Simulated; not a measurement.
## Effect of La → Zr on La

Consider double-hcp La (four-layer stacking, space group P6_3/mmc, No. 194; a = 3.770 Å, c = 12.081 Å).

It is then changed as follows: every La is replaced by Zr, then cell and atoms are relaxed.

The values are results of PBE, without spin-orbit coupling, not measurements. Settings: 17×17×5 k-points, 0.05 eV Fermi–Dirac smearing, for the changed cell.

The volume per atom falls by 13.776 Å³ (37.18 Å³ → 23.41 Å³) and the density rises by 0.27 g/cm³ to 6.47 g/cm³. The lattice parameter a drops by 0.548 Å to 3.222 Å and the c/a ratio goes up by 0.028 to 3.232. The space group remains P6_3/mmc (No. 194) and the shortest interatomic distance shrinks by 0.523 Å to 3.200 Å. The band gap stays zero.

Final structure:

```
Zr
1.0
    3.22192     0.00000     0.00000
   -1.61096     2.79027     0.00000
    0.00000     0.00000    10.41434
Zr
4
Direct
  0.00000   0.00000   0.00000
  0.00000   0.00000   0.50000
  0.33333   0.66667   0.25000
  0.66667   0.33333   0.75000
```

The Zr cell is hypothetical: it keeps lanthanum's four-layer double-hcp stacking, while zirconium's stable phase at ambient conditions is two-layer hcp, which has the same space group. Whether these cells are dynamically stable was not tested. The final runs are not spin-polarised.
